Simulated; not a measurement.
The reference is NaCl in the rock salt structure (space group Fm-3m, No. 225; a = 5.696 Å). Axes: x, y, z lie along the cube axes.

Structures relaxed with PBE (PAW, no spin-orbit coupling).

Base:

Simulated powder pattern, Cu Kα1, λ = 1.54056 Å (kinematic, ideal powder, no thermal factors, no anomalous dispersion; the 14 strongest lines at most, above 2 %, up to 2θ = 90°):

```json
[
 {"2θ (°)": "27.09", "I/Imax (%)": "8.2", "hkl": "(111)"},
 {"2θ (°)": "31.39", "I/Imax (%)": "100", "hkl": "(200)"},
 {"2θ (°)": "44.98", "I/Imax (%)": "66", "hkl": "(220)"},
 {"2θ (°)": "55.87", "I/Imax (%)": "21", "hkl": "(222)"},
 {"2θ (°)": "65.50", "I/Imax (%)": "9.4", "hkl": "(400)"},
 {"2θ (°)": "74.43", "I/Imax (%)": "25", "hkl": "(420)"},
 {"2θ (°)": "82.99", "I/Imax (%)": "18", "hkl": "(422)"}
]
```

After one change:

Simulated powder pattern, Cu Kα1, λ = 1.54056 Å (kinematic, ideal powder, no thermal factors, no anomalous dispersion; the 14 strongest lines at most, above 2 %, up to 2θ = 90°):

```
2θ (°)  I/Imax (%)
------  ----------
26.87           13
30.60           54
31.39          100
44.41           69
44.98           33
53.18          2.0
55.38           33
63.71          5.1
65.50          9.4
72.75           13
74.01           13
74.43           12
81.36          9.7
82.58           19
```

Q: Name the change that was made.
(A) uniaxial strain ε_zz = +2.50 %
(B) uniaxial strain ε_zz = +0.50 %
(C) uniaxial strain ε_zz = −2.00 %
(D) uniaxial strain ε_zz = +2.00 %

A: A, uniaxial strain ε_zz = +2.50 %. Its volume per atom is 23.67 Å³ against 23.09 Å³, and its space group is I4/mmm (No. 139).

No phonon test of stability was made.
